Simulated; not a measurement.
**Exchange in V$_{2}$O$_{3}$ (R-3c, corundum, 10 atoms a cell, 10.4 Å³ an atom, -4 GPa at this level, U_eff V 3.2 eV)**

Level of theory: PBEsol+U (plane waves, PAW).

Cell vectors (Å): (2.540, 1.466, 4.640); (-2.540, 1.466, 4.640); (0.000, -2.932, 4.640).

Couplings at constrained moments on a 6×6×6 mesh, U_eff V 3.25 eV. Fermi-Dirac width 0.05 eV. Tables hold the largest couplings alone.

Convention: E = −Σ J_ij e_i·e_j over ordered pairs i ≠ j of unit vectors, so each pair counts twice and J > 0 favours parallel moments.

Imposed reference state: ferromagnetic, moments V7 1.57, V8 1.57, V9 1.57, V10 1.57 μB.

```csv
site,partner,distance (Å),neighbours,J (meV)
V7,V8,2.82,1,1.20
V9,V10,2.82,1,1.20
V7,V9,2.98,3,-0.25
V8,V10,2.98,3,-0.25
V7,V8,3.45,3,1.40
V9,V10,3.45,3,1.40
V7,V10,3.74,6,1.83
V8,V9,3.74,6,1.83
V7,V7,5.08,6,-0.39
V8,V8,5.08,6,-0.39
V9,V9,5.08,6,-0.39
V10,V10,5.08,6,-0.39
V7,V8,6.14,3,-0.19
V9,V10,6.14,3,-0.19
```

Problem. What follows for the magnetic order?

Solution. The imposed order is stable against small rotations, though it was not shown to be the lowest; its couplings give 60 K (Tyablikov) and 95 K (mean field) for classical moments. These are temperatures of the imposed ferromagnet, not of real V$_{2}$O$_{3}$, which is a paramagnetic metal in the corundum phase and orders antiferromagnetically in a monoclinic phase on cooling.
